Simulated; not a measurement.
```
CELL_PARAMETERS angstrom
     -3.22740     3.22740     3.22740
      3.22740    -3.22740     3.22740
      3.22740     3.22740    -3.22740
ATOMIC_POSITIONS crystal
  N  0.56149 0.56149 0.56149
  N  0.43851 0.50000 0.00000
  N  0.50000 0.00000 0.93851
  N  0.00000 0.43851 0.50000
  N  0.93851 0.50000 0.00000
  N  0.06149 0.06149 0.06149
  N  0.00000 0.93851 0.50000
  N  0.50000 0.00000 0.43851
  Si 0.25000 0.12500 0.87500
  Si 0.87500 0.25000 0.12500
  Si 0.75000 0.37500 0.62500
  Si 0.62500 0.75000 0.37500
  Si 0.12500 0.87500 0.25000
  Si 0.37500 0.62500 0.75000
```

**Question.** This cell was relaxed with PBEsol. Does r2SCAN give the crystal a band gap, and how wide is it?

**Answer.** Yes, about 4.74 eV on the k mesh, so it isn't safe to treat it as a metal.

Spin-orbit coupling is left out.

Si3N4 (I-43d) is not the form stable at room temperature and pressure; it is a metastable, high-pressure, high- or low-temperature or hypothetical form.
